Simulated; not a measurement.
```xyz
40
Lattice="4.0707 0.0000 0.0000 0.0000 4.0707 0.0000 0.0000 0.0000 33.8947" Properties=species:S:1:pos:R:3 pbc="T T T"
Ba     0.0000     0.0000     0.2702
O      2.0354     2.0354     0.1582
Sn     2.0354     2.0354     2.3128
O      2.0354     0.0000     2.2317
O      0.0000     2.0354     2.2317
Ba     0.0000     0.0000     4.4808
O      2.0354     2.0354     4.4012
Sn     2.0354     2.0354     6.5775
O      2.0354     0.0000     6.4920
O      0.0000     2.0354     6.4920
Ba     0.0000     0.0000     8.7362
O      2.0354     2.0354     8.6608
Sn     2.0354     2.0354    10.8346
O      2.0354     0.0000    10.7539
O      0.0000     2.0354    10.7539
Ba     0.0000     0.0000    13.0137
O      2.0354     2.0354    12.9149
Sn     2.0354     2.0354    15.0785
O      2.0354     0.0000    15.0541
O      0.0000     2.0354    15.0541
La     0.0000     0.0000    17.4497
O      2.0354     2.0354    17.0904
Sc     2.0354     2.0354    19.2880
O      2.0354     0.0000    18.9864
O      0.0000     2.0354    18.9864
La     0.0000     0.0000    21.7144
O      2.0354     2.0354    21.3034
Sc     2.0354     2.0354    23.5041
O      2.0354     0.0000    23.2192
O      0.0000     2.0354    23.2192
La     0.0000     0.0000    25.9518
O      2.0354     2.0354    25.5341
Sc     2.0354     2.0354    27.7388
O      2.0354     0.0000    27.4555
O      0.0000     2.0354    27.4555
La     0.0000     0.0000    30.1684
O      2.0354     2.0354    29.7665
Sc     2.0354     2.0354    31.9747
O      2.0354     0.0000    31.6672
O      0.0000     2.0354    31.6672
```

Calculation: PBE (plane waves to 420 eV, PAW). No spin–orbit coupling. Its k-point mesh 9×9×1, Fermi–Dirac width 0.05 eV.

This cell holds two materials in layers. Name them, and give its main results.

A (001) superlattice of 4 unit cells of BaSnO3 and 4 of LaScO3 (both in the cubic perovskite type), in-plane lattice that of LaScO3; the cell holds Ba4O24Sn4La4Sc4 (LaScO3 held in this type, which need not be the stable form; untilted, as the cell's symmetry holds it, where a distortion can lie lower; ending in P4mm with a mean c/a of 1.04, so no longer cubic).
- strain of bulk BaSnO3 held on this lattice, in plane and along the normal = -2.52 %, then +1.70 %
- band offsets = not given, since the middle of a layer isn't like its bulk (the averaged potential bends, or planes rumple or pair)
